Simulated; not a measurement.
InSb: pressure series

Take InSb in the zinc blende structure (space group F-43m, No. 216; a = 6.450 Å) as the base.

Cell and atoms are relaxed at each pressure.

Calculations: LDA (PAW; 420 eV plane waves; without spin-orbit coupling).

Task: With the zinc blende structure kept at every pressure, only one of these has a band gap in LDA. Which?
(A) pressure 0.9 GPa
(B) pressure 30 GPa
(C) pressure −1 GPa

Result: B, pressure 30 GPa. Computed: pressure −1 GPa: zero; pressure 0.9 GPa: zero; pressure 30 GPa: 0.51 eV

With Sb present, leaving out spin-orbit coupling can change the band edges. Load acts through the strain it causes; cell and atoms are relaxed under it. Whether these cells are dynamically stable was not tested. The zinc blende cell at 30 GPa is hypothetical: real InSb has by then turned to denser, metallic phases, which were not computed. All final runs are without spin polarisation. The zero gaps near ambient pressure are a failure of LDA: real zinc blende InSb is a narrow-gap semiconductor.
